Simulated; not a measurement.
# MgTe: response to strain

Consider MgTe in the zinc blende structure (space group F-43m, No. 216; a = 6.509 Å). Axes: x, y, z lie along the cube axes.

Strains are applied to the cell and any free atomic positions relax; under biaxial strain the out-of-plane vector relaxes too.

The values are results of plane-wave PAW DFT at the PBE level (unnamed code 420 eV), no spin-orbit coupling, not measurements.

| biaxial strain, plane normal [001], relaxed out of plane (%) | out-of-plane strain (%) |
|---|---|
| 0 | 0.00 |
| 0.5 | -0.68 |
| 1 | -1.34 |
| 1.5 | -2.03 |
| 2 | -2.72 |
| 2.5 | ? |
| 3 | -4.15 |

Problem. Fit ε⊥ = −νε + γε² (strains in %) to the rows shown and predict the withheld row.

Solution. Least squares on the printed values gives ν = 1.32 (the biaxial Poisson response) and γ = -0.020 (largest residual 0.01 %); this predicts -3.43 %, and the run gives -3.43 %, in agreement.

Stability against distortions was not tested.
